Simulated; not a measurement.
Take MoTe2 (space group P6_3/mmc, No. 194; a = 3.497 Å, c = 13.696 Å; layered, stacked along the Cartesian z axis) as the base. Axes: x lies along a and z along c of the hexagonal cell.

Level of theory: DFT with PBE-D3(BJ), PAW potentials and a 420 eV plane-wave cutoff, no spin-orbit coupling.

Before the change:

The band gap is 0.60 eV and the smallest direct gap is 1.03 eV.

One thing is altered: uniaxial strain ε_xx = −0.60 %, all other strain components held at zero; the atoms relax in the strained cell.

Q: Predict the new energy relative to the base, stress, band gap and smallest direct gap.

A: The energy rises by 0.4 meV/atom; the stress (xx, yy, zz, yz, xz, xy; compression positive) is (0.83, 0.17, 0.08, 0.00, 0.00, 0.00) GPa; the band gap is still 0.60 eV; the smallest direct gap drops by 0.03 eV to 1.00 eV.

With Te present, leaving out spin-orbit coupling can change the band edges. No phonon test of stability was made. The D3 term's C6 switches between coordination references near this geometry, which can add small steps to energies.
